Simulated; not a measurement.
Seebeck coefficient (μV/K, mean over directions) of p-type AlP (F-43m) against carrier density, r2SCAN with spin-orbit coupling, rigid bands run with an electronic-structure code. Computed gap 1.91 eV; densities at which minority carriers matter at this gap, or further valleys turn the trend, are left out. Conductivity mass 0.69 mₑ (harmonic mean over directions), N_v = 5.8e19 cm⁻³ at 300 K.

```json
[
 {"hole density": "1e16 cm⁻³", "300 K": "990", "500 K": "1061"},
 {"hole density": "1e17 cm⁻³", "300 K": "792", "500 K": "863"},
 {"hole density": "1e18 cm⁻³", "300 K": "594", "500 K": "?"},
 {"hole density": "3e18 cm⁻³", "300 K": "499", "500 K": "?"},
 {"hole density": "1e19 cm⁻³", "300 K": "397", "500 K": "466"},
 {"hole density": "3e19 cm⁻³", "300 K": "305", "500 K": "373"},
 {"hole density": "1e20 cm⁻³", "300 K": "210", "500 K": "272"},
 {"hole density": "3e20 cm⁻³", "300 K": "?", "500 K": "185"},
 {"hole density": "1e21 cm⁻³", "300 K": "66", "500 K": "103"}
]
```

### Question
Some entries are withheld; supply them.

### Answer

- 1e18 cm⁻³, 500 K: 664
- 3e18 cm⁻³, 500 K: 570
- 3e20 cm⁻³, 300 K: 133

Rigid bands with a gap fixed in temperature, one relaxation time for all states, no polarons or phonon drag, and whether or not such doping can be reached.
